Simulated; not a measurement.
## Computed paths: interstitial Ca in anatase TiO2, charge state +2

Defect: interstitial Ca in anatase TiO2, charge state +2. Computed with PBE, PAW (plane waves to 420 eV).

Settings: 108 host sites, the relaxed PBE lattice, the Γ point alone, smearing 0.01 eV, spin-restricted, no image-charge correction. Static, classical nuclei. The charge state is imposed; whether it is stable for some Fermi level was not computed. Sites that were not tried may lie lower.

Barriers: single points on a 2×2×2 k-point mesh shifted by half a step at the bands' geometries.

```
Route                        Start site over the lowest site run (eV)  Hop (Å)  Forward barrier (eV)  Backward barrier (eV)                              Neighbours at the start    Neighbours at the saddle                        Saddle order  Forward, on the band's own sampling (eV)
---------------------------  ----------------------------------------  -------  --------------------  ---------------------  ---------------------------------------------------  --------------------------  ----------------------------------  ----------------------------------------
one Ca atom jumps by itself                                      0.00     1.52                  0.27                   0.27  2 O at 2.16, 2 O at 2.20, O at 2.21; 2 Ti at 2.79 Å    4 O at 2.13, O at 2.40 Å  not checked, on a symmetry element                                      0.32
one Ca atom jumps by itself                                      0.00     2.11                  0.72                   0.72  2 O at 2.16, 2 O at 2.20, O at 2.21; 2 Ti at 2.79 Å  2 O at 2.11, 4 O at 2.26 Å  not checked, on a symmetry element                                      0.68
```

Paths come from climbing-image nudged elastic band runs. Of the routes that converged and passed our checks, the lowest saddle point lies 0.27 eV above the lowest of the sites run (one Ca atom jumps by itself); other sites, such as split forms, and other routes may lie lower. This 1.52 Å hop runs along c and only takes Ca back and forth between two paired sites. Of the routes shown, migration through the crystal needs the 2.11 Å hop, with its barrier of 0.72 eV. A band can be held on a symmetry element, so unchecked saddle points there may be too high.
